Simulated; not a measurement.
The parent structure is Ir in the fcc (Cu type) structure (space group Fm-3m, No. 225; relaxed with 0.1 eV smearing).

```
CELL_PARAMETERS angstrom
      0.00000     1.91555     1.91555
      1.91555     0.00000     1.91555
      1.91555     1.91555     0.00000
ATOMIC_POSITIONS crystal
  Ir 0.00000 0.00000 0.00000
```

Cartesian axes are those of the cell as printed.

Calculations: PBEsol (PAW; 420 eV plane waves; scalar-relativistic without spin-orbit coupling).

Strains are applied to the cell and any free atomic positions relax.

One change was made to it. Results:

| quantity | base | after |
|---|---|---|
| energy relative to the base (free energy F) | 0 meV/atom | +10 meV/atom |
| shortest interatomic distance | 270.9 pm | 267.0 pm |

**Question.** Name the change that was made.
A) tensor shear ε_xy = +1.43 %
B) tensor shear ε_xy = +1.71 %
C) tensor shear ε_xy = +1.14 %

**Answer.** A, tensor shear ε_xy = +1.43 %. For comparison, the energy relative to the base in the other runs: tensor shear ε_xy = +1.14 % gives +6.5 meV/atom; tensor shear ε_xy = +1.71 % gives +15 meV/atom.

Whether these cells are dynamically stable was not tested. All final runs are without spin polarisation.
